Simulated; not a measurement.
# SnO₂ (Pa-3, No. 205, 12 atoms in the cell; start mp-697; a measured phase of this formula has another space group): enthalpy of formation by level of theory

No measured value is used here.

```
level (code)           value (eV/atom)
---------------------  ---------------
LDA                       [?]
PBE                    -1.524
PBEsol                    [?]
PBE-D3(BJ)             -1.628
PBE-D4                 -1.663
r²SCAN                 -1.812
r²SCAN-D4              -1.873
r²SCAN+rVV10           -1.893
```

Problem. Complete the blanks.

Solution. 
- LDA, value (eV/atom): -1.910
- PBEsol, value (eV/atom): -1.647

Density-functional levels without +SOC have no spin–orbit coupling, which shifts binding energies of heavy elements. LDA, PBE, PBEsol, PBE-D3(BJ), PBE-D4, r²SCAN, r²SCAN-D4, r²SCAN+rVV10: the relaxation could not lower the start's symmetry, so the cell can be a saddle point above a distorted one. Each level is taken at its own relaxed cell. The program's density-functional and Hartree–Fock values are scalar-relativistic unless marked +SOC, with PAW data made under PBE.

A start named mp-… is a Materials Project structure, which need not be a measured phase.
